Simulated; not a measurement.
MnTlF3, magnetic orders

The reference is MnTlF₃ (cubic perovskite, space group Pm-3m, No. 221; a = 4.2481 Å; ferromagnetic; a cell from a computed database, its experimental status unchecked).

Each order is relaxed in cell and atoms; arrows give the starting signs on the magnetic atoms.

Calculations: PBEsol+U (U_eff on d states: Mn 3.90 eV)/PAW, no SOC.

Notes on the quantities. gap character: in this cell's own zone, which can be folded; energy relative to the base: σ→0.

| change | volume per atom | gap character | band gap | energy relative to the base |
|---|---|---|---|---|
| base | 15.33 Å³ | – | 2.32 eV | 0 meV/atom |
| ↑↓ start, q = (0, 1/2, 1/2), 10 atoms | 15.29 Å³ | indirect, R → M | 2.64 eV | -3 meV/atom |
| ↑↓ start, q = (0, 0, 1/2), 10 atoms | 15.31 Å³ | indirect, A → Γ | 2.30 eV | -2 meV/atom |
| ↑↓ start, q = (1/2, 1/2, 1/2), 10 atoms | 15.27 Å³ | indirect, L → X | 3.42 eV | -4 meV/atom |

The magnetic state is the one reached from the starting moments; the real material's order can differ, and small cells can't hold many antiferromagnetic ones. With Tl present, leaving out spin-orbit coupling can change the band edges. Whether these cells are dynamically stable was not tested. The base started in Cm and relaxed to Pm-3m at this level. Where the two band edges lie in opposite spin channels, the gap is a spin-flip gap. The U values are a database's picks, fitted on other projectors than the ortho-atomic ones used here. Labels are those of the standard path for the cell's own space group.
